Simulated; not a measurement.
# BAs, response to strain

The reference is BAs in the zinc blende structure (space group F-43m, No. 216; a = 4.809 Å). Axes: x, y, z lie along the cube axes.

Strains are applied to the cell and any free atomic positions relax.

Calculations: PBE (PAW, no spin-orbit coupling).

Notes on the quantities. energy relative to the base: free energy F.

```csv
variant,gap character,band gap,energy relative to the base
base,–,1.21 eV,0 meV/atom
tensor shear ε_xy = +0.57 %,"indirect, Γ → Γ–X (82 % along)",…,…
tensor shear ε_xy = +1.43 %,"indirect, Γ → k = (0.417, 0.417, 0) in the run's primitive reciprocal basis",1.02 eV,+5.2 meV/atom
tensor shear ε_xy = +2.00 %,"indirect, Γ → X",0.90 eV,+10 meV/atom
tensor shear ε_xy = +1.71 %,"indirect, Γ → k = (0.417, 0.417, 0) in the run's primitive reciprocal basis",0.97 eV,+7.4 meV/atom
tensor shear ε_xy = +1.14 %,"indirect, Γ → Γ–X (82 % along)",1.07 eV,+3.3 meV/atom
tensor shear ε_xy = +0.29 %,"indirect, Γ → Γ–X (82 % along)",1.18 eV,+0.2 meV/atom
tensor shear ε_xy = +0.86 %,"indirect, Γ → Γ–X (82 % along)",1.12 eV,+1.9 meV/atom
```

Question: Complete the table.

Answer: 
- tensor shear ε_xy = +0.57 %, band gap: 1.15 eV
- tensor shear ε_xy = +0.57 %, energy relative to the base: +0.8 meV/atom

No phonon test of stability was made. k-point labels follow each cell's own Brillouin zone.
